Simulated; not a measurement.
Start of a relaxation of Ni-slab on hBN (a run towards one local minimum of the spacing) (facing Ni atop N, held by symmetry; layers strained to one cell; started ferromagnetic):

```
CELL_PARAMETERS angstrom
      2.50882     0.00000     0.00000
     -1.25441     2.17270     0.00000
      0.00000     0.00000    27.12800
ATOMIC_POSITIONS crystal
  B  0.33333 0.66667 0.33176
  N  0.66667 0.33333 0.33176
  Ni 0.66667 0.33333 0.44603
  Ni 0.33333 0.66667 0.52010
  Ni 0.00000 0.00000 0.59416
  Ni 0.66667 0.33333 0.66822
```
Starting moments (μB, in the order of the record's atoms B N Ni Ni Ni Ni): 0.0 0.0 0.7 0.7 0.7 0.7.

Level of theory: PBE+D3(BJ) (plane waves to 420 eV, PAW). Scalar-relativistic, without spin–orbit coupling. Its k-point mesh 21×21×1, Fermi–Dirac width 0.05 eV. A dipole correction is on.

Held fixed: the whole cell; x and y of atoms 5, 6 are held; free forces relaxed under 0.012 eV/Å.

Q: What does it relax into, and how much energy is released?

A: The energy falls by 0.127 eV, and the end has space group P3m1, which the start had and the run cannot lower; the largest move of an atom within the cell is 0.781 Å (B1).

```
CELL_PARAMETERS angstrom
      2.50882     0.00000     0.00000
     -1.25441     2.17270     0.00000
      0.00000     0.00000    27.12800
ATOMIC_POSITIONS crystal
  B  0.33333 0.66667 0.36054
  N  0.66667 0.33333 0.35619
  Ni 0.66667 0.33333 0.43409
  Ni 0.33333 0.66667 0.50741
  Ni 0.00000 0.00000 0.58041
  Ni 0.66667 0.33333 0.65339
```
Starting moments (μB, in the order of the record's atoms B N Ni Ni Ni Ni): 0.0 0.0 0.7 0.7 0.7 0.7.
